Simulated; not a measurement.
Start from BeS in the zinc blende structure (space group F-43m, No. 216).

```
BeS
1.0
    0.00000     2.41900     2.41900
    2.41900     0.00000     2.41900
    2.41900     2.41900     0.00000
S Be
1 1
Direct
  0.75000   0.75000   0.75000
  0.00000   0.00000   0.00000
```

The other end (x = 1) is CaS in the zinc blende structure (space group F-43m, No. 216; a hypothetical phase, not in the database extracts checked): 30.20 Å³/atom, gap 3.59 eV; this end may not be an ambient phase.

All numbers come from PBEsol, PAW, 420 eV (without spin-orbit coupling).

Ca replaces a fraction x of Be; each row is one arrangement (x, atoms in the cell, starting space group or random), fully relaxed.

One change was made to it. Results:

```csv
quantity,base,after
"gap character (in this cell's own zone, which can be folded)",–,direct at Γ
electron mass,"0.80 mₑ along k, 0.28 mₑ across (at X)","0.61 mₑ along c, 0.50 mₑ across (at Γ)"
mixing energy (against an end that may be hypothetical),–,+171 meV/atom
band gap,2.91 eV,2.14 eV
shortest interatomic distance,2.095 Å,2.181 Å
```

Problem. Which of these changes matches the shifts?
(A) x(Ca) = 0.333, 6 atoms, I-4m2
(B) x(Ca) = 0.5, 8 atoms, P-4m2
(C) x(Ca) = 0.25, 8 atoms, P-4m2
(D) x(Ca) = 0.75, 8 atoms, R3m

Solution. B, x(Ca) = 0.5, 8 atoms, P-4m2. For comparison, the gap character in the other runs: x(Ca) = 0.333, 6 atoms, I-4m2 gives direct at M; x(Ca) = 0.25, 8 atoms, P-4m2 gives indirect, Z → M; x(Ca) = 0.75, 8 atoms, R3m gives indirect, H₂ → Γ.

Each cell is one ordered arrangement of few atoms, which overstates ordering effects compared with a random alloy. Effective masses come from finite differences of ±0.01 Å⁻¹. Along k means along the line from Γ to the band edge. Whether these cells are dynamically stable was not tested. Labels are those of the standard path for the cell's own space group.
